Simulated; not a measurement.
**Report: rocksalt CaO (Fm-3m), biaxial stress in the (001) plane**

Cell and atoms are relaxed with PBEsol to each stress (compression positive); bands and masses by r2SCAN, rigid bands (plane waves, PAW, scalar-relativistic). Strains are changes of length against the unloaded cell.

```xyz
2
Lattice="0.0000 2.3836 2.3836 2.3836 0.0000 2.3836 2.3836 2.3836 0.0000" Properties=species:S:1:pos:R:3 pbc="T T T"
Ca     0.0000     0.0000     0.0000
O      2.3836     2.3836     2.3836
```

| stress (GPa) | strain [001] (%) | strain [100] (%) | gap (eV) | mₑ* [001] | mₑ* [100] | mₕ* [001] | mₕ* [100] |
|---|---|---|---|---|---|---|---|
| -6.60 | -1.54 | 3.19 | 4.025 | 1.35 | 0.46 | 0.47 | 3.4 |
| -4.40 | -0.97 | 1.95 | 4.089 | 1.28 | 0.45 | 0.55 | 2.8 |
| -2.20 | -0.46 | 0.91 | 4.145 | 0.92 | 0.48 | 0.79 | 1.96 |
| 0 | 0 | 0 | 4.195 | 0.57 | 0.57 | 1.40 | 1.40 |
| 2.20 | 0.43 | -0.81 | 4.167 | 0.47 | 0.63 | 2.2 | 1.10 |
| 4.40 | 0.83 | -1.54 | 4.139 | 0.45 | 0.64 | 3.0 | 0.97 |
| 6.60 | 1.21 | -2.21 | 4.116 | 0.44 | 0.64 | 3.5 | 0.90 |

[001] is the normal of the loaded plane; [010] strains as [100]. Masses are conductivity masses at 300 K in electron masses.

Question: From the two loads next to zero, find the biaxial modulus and the ratio of out-of-plane to in-plane strain.

Answer: Between -2.20 and 2.20 GPa the strain along [100] changes by -1.72 % and that along [001] by 0.89 %. The modulus is 4.40/0.0172 = 260 GPa and the ratio of the strains -0.52 (PBEsol, atoms relaxed). For a cubic (001) plane the ratio is −2C₁₂/C₁₁ and the modulus C₁₁ + C₁₂ − 2C₁₂²/C₁₁, which gives C₁₁ ≈ 230 GPa and C₁₂ ≈ 59 GPa.

Question: Is the response still linear at the largest tension?

Answer: The modulus predicts 2.58 % at -6.60 GPa; the table has 3.19 %, so the crystal is softer there.

Question: How fast does the gap move on either side of zero load?

Answer: Under tension, (4.145 − 4.195) eV over -2.20 GPa = 23 meV/GPa, or about -5.5 eV per unit strain; under compression, (4.139 − 4.195) eV over 4.40 GPa = -13 meV/GPa, or about 3.6 eV per unit strain. The two slopes part by 36 meV/GPa; gaps are resolved to about 0.01 eV, which allows 7 meV/GPa, so they differ, even in sign: the gap has a turning point near zero load.

Question: Take the carrier density and the relaxation time as fixed, so that ρ ∝ m*. What gauge factor (Δρ/ρ)/ε follows for current along [100] at the loads next to zero?

Answer: electrons at -2.20 GPa: (0.48/0.57 − 1)/0.0091 ≈ -17; holes at -2.20 GPa: (1.96/1.40 − 1)/0.0091 ≈ 44; holes at 2.20 GPa: (1.10/1.40 − 1)/-0.0081 ≈ 26. These are means over a finite load; the small-strain gauge factor differs, most where the load has already emptied the upper valleys or bands. Carriers and loads whose mass moves by under 12 % aren't resolved and aren't listed. The change of shape, which adds a term of order 1 to 2, and that of the scattering between valleys or bands are left out.

Masses are those of dilute carriers in rigid bands with one relaxation time, without polarons. Third decimals of gaps are kept for the arithmetic. Spin-orbit coupling is left out; it splits the top of the valence band and so changes the gap and its response. Every relaxation keeps the rocksalt phase (space group I4/mmm under this load), so a transition, a distortion that breaks the symmetry or fracture can't show.
